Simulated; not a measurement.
Consider MgO in the rock salt structure (space group Fm-3m, No. 225; a = 4.215 Å).

The other end (x = 1) is MgSe in the rock salt structure (space group Fm-3m, No. 225): 20.23 Å³/atom, gap 1.78 eV.

Computed with an electronic-structure code, PBEsol, PAW, cutoff 420 eV, no SOC, earlier PAW set.

For the base:

The band gap is 4.62 eV and the volume per atom comes out as 9.36 Å³.

Now apply this change: Se replaces 75.0 % of the O, ordered in a cell of 8 atoms (starting symmetry C2/m) and fully relaxed.

Starting cell:

```
CELL_PARAMETERS angstrom
      0.00000    -2.59672    -2.59672
     -2.59672    -2.59672     5.19345
     -5.19345     2.59672    -2.59672
ATOMIC_POSITIONS crystal
  Se 0.00000 0.00000 0.00000
  Se 0.50000 0.00000 0.50000
  Se 0.75000 0.50000 0.25000
  O  0.25000 0.50000 0.75000
  Mg 0.87500 0.75000 0.62500
  Mg 0.37500 0.75000 0.12500
  Mg 0.62500 0.25000 0.87500
  Mg 0.12500 0.25000 0.37500
```

Q: What happens to the band gap?

A: The band gap shrinks by 3.70 eV, from 4.62 eV to 0.92 eV.

Q: What does the calculation give for the volume per atom after the change?

A: The volume per atom increases by 8.20 Å³ (9.36 Å³ → 17.56 Å³).

Q: Predict the new mixing energy.

A: The mixing energy is +0.213 eV/atom.

These are small ordered cells, not random alloys; other orderings at the same x differ. Stability against distortions was not tested.
